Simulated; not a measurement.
A structure of monoclinic HfO2 with Y and Nb, 48 sites off equilibrium:

```
CELL_PARAMETERS angstrom
     10.32305     0.00000     0.00000
      0.00000    10.42402     0.00000
     -0.89830     0.00000     5.27654
ATOMIC_POSITIONS crystal
  Y  0.13870 0.23315 0.71145
  Hf 0.13717 0.72855 0.70617
  Hf 0.63789 0.22815 0.70473
  Hf 0.63618 0.73125 0.70675
  Hf 0.36359 0.27051 0.29365
  Hf 0.36286 0.77350 0.29481
  Nb 0.86411 0.27383 0.28925
  Hf 0.86250 0.77057 0.29511
  Hf 0.36396 0.47936 0.79409
  Hf 0.36175 0.98145 0.79264
  Hf 0.85909 0.48400 0.79116
  Hf 0.86401 0.97678 0.79649
  Hf 0.13864 0.01842 0.20204
  Hf 0.14382 0.52374 0.20895
  Hf 0.63683 0.02085 0.20839
  Hf 0.63593 0.52257 0.20602
  O  0.03259 0.07533 0.85553
  O  0.03429 0.58275 0.85050
  O  0.53653 0.08460 0.84806
  O  0.53507 0.58682 0.84859
  O  0.47026 0.41248 0.15038
  O  0.46661 0.91367 0.15078
  O  0.96608 0.40849 0.15217
  O  0.96520 0.91010 0.15721
  O  0.46679 0.33494 0.65371
  O  0.46593 0.83712 0.65152
  O  0.94990 0.33863 0.63452
  O  0.96359 0.83140 0.65509
  O  0.01875 0.16451 0.32783
  O  0.03262 0.66072 0.35122
  O  0.53668 0.16432 0.35012
  O  0.53374 0.66463 0.34950
  O  0.23225 0.38045 0.99045
  O  0.22456 0.87270 0.97559
  O  0.72829 0.37224 0.97349
  O  0.72437 0.87236 0.97606
  O  0.28109 0.12505 0.03072
  O  0.27499 0.63191 0.02636
  O  0.77464 0.13287 0.03399
  O  0.77509 0.62861 0.02654
  O  0.27684 0.11611 0.51059
  O  0.27574 0.62394 0.52699
  O  0.77747 0.12251 0.52949
  O  0.77272 0.62032 0.52597
  O  0.23088 0.38507 0.47248
  O  0.22303 0.87501 0.47521
  O  0.72146 0.37570 0.46263
  O  0.72488 0.87795 0.47497
```

All values below come from PBE (plane waves to 420 eV, PAW). Spin–orbit coupling is left out; the runs are not spin-polarised. Its k-point mesh 2×2×4, Fermi–Dirac width 0.01 eV.

What forces act on the atoms (eV/Å, in the order given), and what is the pressure?


```json
[
 {"atom": "Y1", "Fx": "-0.111", "Fy": "-0.034", "Fz": "0.006"},
 {"atom": "Hf2", "Fx": "0.113", "Fy": "0.035", "Fz": "0.206"},
 {"atom": "Hf3", "Fx": "0.179", "Fy": "0.052", "Fz": "0.249"},
 {"atom": "Hf4", "Fx": "0.161", "Fy": "0.058", "Fz": "0.181"},
 {"atom": "Hf5", "Fx": "-0.160", "Fy": "0.053", "Fz": "-0.151"},
 {"atom": "Hf6", "Fx": "-0.123", "Fy": "-0.077", "Fz": "-0.188"},
 {"atom": "Nb7", "Fx": "0.450", "Fy": "0.137", "Fz": "-0.038"},
 {"atom": "Hf8", "Fx": "-0.198", "Fy": "-0.054", "Fz": "-0.179"},
 {"atom": "Hf9", "Fx": "-0.061", "Fy": "-0.029", "Fz": "-0.166"},
 {"atom": "Hf10", "Fx": "-0.198", "Fy": "0.028", "Fz": "-0.249"},
 {"atom": "Hf11", "Fx": "-0.001", "Fy": "-0.163", "Fz": "-0.186"},
 {"atom": "Hf12", "Fx": "-0.099", "Fy": "0.078", "Fz": "-0.203"},
 {"atom": "Hf13", "Fx": "-0.017", "Fy": "0.094", "Fz": "0.255"},
 {"atom": "Hf14", "Fx": "-0.007", "Fy": "-0.147", "Fz": "0.229"},
 {"atom": "Hf15", "Fx": "0.284", "Fy": "-0.013", "Fz": "0.247"},
 {"atom": "Hf16", "Fx": "0.082", "Fy": "-0.135", "Fz": "0.192"},
 {"atom": "O17", "Fx": "0.036", "Fy": "0.085", "Fz": "-0.188"},
 {"atom": "O18", "Fx": "-0.080", "Fy": "-0.031", "Fz": "-0.004"},
 {"atom": "O19", "Fx": "-0.139", "Fy": "-0.022", "Fz": "-0.049"},
 {"atom": "O20", "Fx": "-0.119", "Fy": "-0.026", "Fz": "-0.037"},
 {"atom": "O21", "Fx": "0.144", "Fy": "0.074", "Fz": "-0.022"},
 {"atom": "O22", "Fx": "0.139", "Fy": "0.085", "Fz": "0.030"},
 {"atom": "O23", "Fx": "-0.173", "Fy": "-0.280", "Fz": "0.178"},
 {"atom": "O24", "Fx": "0.225", "Fy": "0.155", "Fz": "0.044"},
 {"atom": "O25", "Fx": "0.141", "Fy": "-0.054", "Fz": "0.015"},
 {"atom": "O26", "Fx": "0.072", "Fy": "0.009", "Fz": "0.037"},
 {"atom": "O27", "Fx": "0.242", "Fy": "-0.277", "Fz": "-0.263"},
 {"atom": "O28", "Fx": "0.118", "Fy": "-0.056", "Fz": "0.058"},
 {"atom": "O29", "Fx": "-0.339", "Fy": "0.283", "Fz": "-0.029"},
 {"atom": "O30", "Fx": "-0.113", "Fy": "0.028", "Fz": "0.010"},
 {"atom": "O31", "Fx": "-0.203", "Fy": "0.017", "Fz": "-0.064"},
 {"atom": "O32", "Fx": "-0.165", "Fy": "0.076", "Fz": "-0.018"},
 {"atom": "O33", "Fx": "-0.155", "Fy": "-0.211", "Fz": "-0.090"},
 {"atom": "O34", "Fx": "-0.092", "Fy": "-0.048", "Fz": "0.061"},
 {"atom": "O35", "Fx": "-0.040", "Fy": "-0.189", "Fz": "0.208"},
 {"atom": "O36", "Fx": "-0.129", "Fy": "-0.071", "Fz": "0.070"},
 {"atom": "O37", "Fx": "0.064", "Fy": "0.126", "Fz": "-0.098"},
 {"atom": "O38", "Fx": "0.144", "Fy": "0.080", "Fz": "-0.090"},
 {"atom": "O39", "Fx": "0.165", "Fy": "0.255", "Fz": "0.144"},
 {"atom": "O40", "Fx": "0.119", "Fy": "0.083", "Fz": "-0.068"},
 {"atom": "O41", "Fx": "-0.039", "Fy": "0.069", "Fz": "0.006"},
 {"atom": "O42", "Fx": "0.120", "Fy": "-0.056", "Fz": "-0.048"},
 {"atom": "O43", "Fx": "0.072", "Fy": "-0.040", "Fz": "-0.152"},
 {"atom": "O44", "Fx": "0.061", "Fy": "-0.010", "Fz": "-0.036"},
 {"atom": "O45", "Fx": "-0.070", "Fy": "-0.097", "Fz": "0.152"},
 {"atom": "O46", "Fx": "-0.121", "Fy": "0.099", "Fz": "0.104"},
 {"atom": "O47", "Fx": "-0.045", "Fy": "0.016", "Fz": "-0.104"},
 {"atom": "O48", "Fx": "-0.133", "Fy": "0.044", "Fz": "0.039"}
]
```

Pressure: 1.60 GPa.
